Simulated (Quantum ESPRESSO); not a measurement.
# Equation of state of wurtzite BN (space group 186): energy against volume (Quantum ESPRESSO, LDA)

```xyz
4
Lattice="2.4508 0.0000 0.0000 -1.2254 2.1225 0.0000 0.0000 0.0000 4.0559" Properties=species:S:1:pos:R:3 pbc="T T T"
B      0.0000     1.4150     0.0000
B      1.2254     0.7075     2.0279
N      0.0000     1.4150     1.5210
N      1.2254     0.7075     3.5489
```

Method of the run: LDA (PZ), GBRV 1.5 ultrasoft (LDA) pseudopotentials (plane waves; Quantum ESPRESSO). Settings: ecutwfc = 52 Ry; ecutrho = 260 Ry; occupations = smearing; smearing = fermi-dirac; degauss = 0.000734986 Ry; potentials = {B: b_lda_v1.4.uspp.F.UPF, N: n_lda_v1.2.uspp.F.UPF}; K_POINTS = automatic 15 15 8 0 0 0; conv_thr = 1e-10 Ry; mixing_beta = 0.7. The cell above is the first row's. The rows scale it uniformly. In all rows fractional positions and the k mesh are held. E is the free energy at the stated smearing, counted from the lowest row.

| V (Å^3/atom) | E (meV/atom) |
|---|---|
| 5.274 | ? |
| 5.389 | 35.76 |
| 5.504 | 16.96 |
| 5.618 | 5.25 |
| 5.733 | 0.00 |
| 5.848 | 0.65 |
| 5.962 | 6.66 |
| 6.077 | 17.59 |
| 6.192 | 32.98 |

Task: Fit E against V with the third-order Birch-Murnaghan form, a cubic in V^(-2/3), and predict the withheld value at V = 5.274.

Result: With u = V^(-2/3) - 0.310, the rows have u = 0.015333, 0.010785, 0.006431, 0.002185, -0.001921, -0.005861, -0.009710, -0.013440. Least squares gives E = -0.349 - 204.24·u + 168259·u² - 83336·u³. Residuals (row less fit): -0.017, 0.045, -0.024, -0.007, -0.015, 0.015, 0.015, -0.012; standard error 0.031 (degrees of freedom: 4). Its minimum lies at u = 0.000607, so V0 = (0.310607)^(-3/2) = 5.777. There d²E/du² = 336200 and d³E/du³ = -500000, so B0 = (4/9) × 5.777^(-7/3) × 336200 × 0.160218 = 400 GPa (the last factor turns the table's units into GPa), and B0' = 4 + (2/3) × 0.310607 × (-500000)/336200 = 3.7. The program's pressures in the fitted runs (not shown) pass through zero at V = 5.77, 0.10 % from this V0. At the withheld row, u = 0.020045, so E = -0.349 - 204.24 × 0.020045 + 168259 × 0.020045² - 83336 × 0.020045³ = 62.493 meV/atom. The calculation gives 62.37 meV/atom, 0.123 meV/atom below the prediction (0.2 % of the range of E in the table). The row lies outside the fitted rows, so this is an extrapolation. From the scatter of the fitted rows alone, a prediction at this place has a standard error of 0.091 meV/atom, so the miss is 1.4 times that.

Carrying the step between the two nearest rows on in a straight line would have given 54.56, off by 7.81; series whose last step already gives the withheld value aren't shown. The scan was laid around a cell of about the measured size, scaled by a guess for this functional; axis ratios and inner coordinates come from that cell. This is a metastable polymorph. The runs keep the symmetry of the cell, so they don't test it for distortions. The shape of the cell and the inner coordinates aren't relaxed, so V0 and B0 belong to this uniform scaling; a relaxed crystal lies no higher in energy and is usually softer (forces reach 0.15 eV/Å in these rows). Cutoffs and mesh are single choices, not tested for convergence of this quantity. Series with a scatter that would blur these digits, or in which a gap closes, are not shown. Nor are scans whose minimum lies at an end fitted in this form.
